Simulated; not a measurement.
# Response to strain in Pt

The reference is Pt in the fcc (Cu type) structure (space group Fm-3m, No. 225; a = 3.972 Å; relaxed with 0.1 eV smearing). Axes: x, y, z lie along the cube axes.

Strains are applied to the cell and any free atomic positions relax.

Computed with PBE (PAW; 420 eV plane waves; no spin-orbit coupling).

Notes on the quantities. energy relative to the base: free energy F.

```tsv
variant	energy relative to the base	volume per atom
base	0 meV/atom	15.67 Å³
tensor shear ε_xy = +0.57 %	+0.5 meV/atom	15.67 Å³
tensor shear ε_xy = +1.71 %	___	15.66 Å³
tensor shear ε_xy = +0.29 %	+0.1 meV/atom	15.67 Å³
tensor shear ε_xy = +2.00 %	+5.8 meV/atom	15.66 Å³
tensor shear ε_xy = +1.14 %	___	15.67 Å³
tensor shear ε_xy = +0.86 %	___	15.67 Å³
tensor shear ε_xy = +1.43 %	___	15.66 Å³
```

Some entries are withheld; estimate them.


- tensor shear ε_xy = +1.71 %, energy relative to the base: +4.2 meV/atom
- tensor shear ε_xy = +1.14 %, energy relative to the base: +1.8 meV/atom
- tensor shear ε_xy = +0.86 %, energy relative to the base: +1.0 meV/atom
- tensor shear ε_xy = +1.43 %, energy relative to the base: +2.9 meV/atom

Stability against distortions was not tested. All final runs are without spin polarisation.
